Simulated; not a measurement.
Response to strain in TiC

Start from TiC in the rock salt structure (space group Fm-3m, No. 225; relaxed with 0.1 eV smearing).

```
TiC
1.0
    0.00000     2.16425     2.16425
    2.16425     0.00000     2.16425
    2.16425     2.16425     0.00000
C Ti
1 1
Direct
  0.00000   0.00000   0.00000
  0.50000   0.50000   0.50000
```

Cartesian axes are those of the cell as printed.

Strains are applied to the cell and any free atomic positions relax; under biaxial strain the out-of-plane vector relaxes too; under stress the whole cell relaxes.

All numbers come from r2SCAN (plane waves to 500 eV, PAW, no spin-orbit coupling), earlier PAW set.

Notes on the quantities. energy relative to the base: free energy F; pressure: mean of the normal stresses, compression positive.

```tsv
case	energy relative to the base	pressure	shortest interatomic distance	space group
base	0 meV/atom	0.0 GPa	2.164 Å	Fm-3m (No. 225)
biaxial strain +4.98 %, plane normal [001], relaxed out of plane	+79 meV/atom	-14.9 GPa	2.118 Å	I4/mmm (No. 139)
biaxial strain +1.16 %, plane normal [111], relaxed out of plane	+4.8 meV/atom	-4.3 GPa	2.177 Å	R-3m (No. 166)
isotropic strain +2.86 %	(withheld)	(withheld)	2.226 Å	Fm-3m (No. 225)
isotropic strain +3.02 %	+62 meV/atom	-19.6 GPa	2.230 Å	Fm-3m (No. 225)
uniaxial strain ε_xx = −0.67 %	+0.8 meV/atom	1.8 GPa	2.150 Å	I4/mmm (No. 139)
uniaxial strain ε_xx = +3.52 %	+18 meV/atom	-7.9 GPa	2.164 Å	I4/mmm (No. 139)
uniaxial strain ε_yy = −5.97 %	+75 meV/atom	20.3 GPa	2.035 Å	I4/mmm (No. 139)
tensor shear ε_xy = −0.49 %	+0.6 meV/atom	0.0 GPa	2.164 Å	Immm (No. 71)
uniaxial stress, 0.5 GPa compression along x	0.0 meV/atom	–	2.162 Å	I4/mmm (No. 139)
```

What belongs in the blanks?


- isotropic strain +2.86 %, energy relative to the base: +56 meV/atom
- isotropic strain +2.86 %, pressure: -18.7 GPa

Beyond what the load breaks, stability against distortions was not tested. The final runs are not spin-polarised.

The program is a code for electronic structure.
